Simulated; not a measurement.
Starting structure for N on the 1x1 (110) surface of rutile TiO2 (cut with top plane O), one in a 1x1 cell, started at the site 'top O'.

Host crystal: rutile TiO2, with a band gap (PBE, scalar-relativistic without spin-orbit coupling).

```
CELL_PARAMETERS angstrom
      2.96382     0.00000     0.00000
      0.00000     6.56689     0.00000
      0.00000     0.00000    31.50000
ATOMIC_POSITIONS crystal
  O  0.00000 0.00000 0.29869
  O  0.50000 0.68846 0.33664
  O  0.50000 0.31154 0.33664
  Ti 0.00000 0.50000 0.34831
  Ti 0.50000 0.00000 0.33246
  O  0.00000 0.00000 0.38055
  O  0.00000 0.50000 0.40535
  O  0.50000 0.19592 0.44574
  O  0.50000 0.80408 0.44574
  Ti 0.00000 0.00000 0.43812
  Ti 0.50000 0.50000 0.45163
  O  0.00000 0.50000 0.48751
  O  0.00000 0.00000 0.51249
  O  0.50000 0.69592 0.55426
  O  0.50000 0.30408 0.55426
  Ti 0.00000 0.50000 0.56188
  Ti 0.50000 0.00000 0.54837
  O  0.00000 0.00000 0.59465
  O  0.00000 0.50000 0.61945
  O  0.50000 0.18846 0.66336
  O  0.50000 0.81154 0.66336
  Ti 0.00000 0.00000 0.65169
  Ti 0.50000 0.50000 0.66754
  O  0.00000 0.50000 0.70131
  N  0.00000 0.50000 0.74576
```

Method: PBE (plane waves to 420 eV, PAW).

Model: 25-atom slab, 12.7 Å thick at the start under the adsorbate, 8x3x1 mesh, Fermi-Dirac 0.01 eV, dipole correction, 12 atoms held, the rest relaxed; symmetry of the start imposed; spin-polarised, no spin-orbit, no U, no dispersion correction. Held atoms (counted from 1): 1, 2, 3, 4, 5, 6, 7, 8, 9, 10, 11, 12.

Q: Which atoms move most when this structure relaxes, how far, and what energy is gained?

A: the energy falls by 1.04 eV; the adsorbate paired with a surface O atom. The run ends with a moment of 1.5 μB a cell, a value that depends on the mesh. At the end it is bonded to O. In PBE it is, or lies within 0.03 eV of, the lowest of the starts that converged. Moves over a fifth of the largest (Å, atoms counted from 1):

```csv
atom,Δx,Δy,Δz
Ti23,0.00,0.00,-0.26
Ti16,0.00,0.00,-0.18
O24,0.00,0.00,0.18
```

Path of the relaxation:

```csv
step,E − E_final (eV),largest force component (eV/Å)
1,1.043,3.787
2,0.773,3.429
3,0.105,1.038
4,0.035,1.318
5,0.005,0.386
6,0.000,0.049
7,0.000,0.020
```
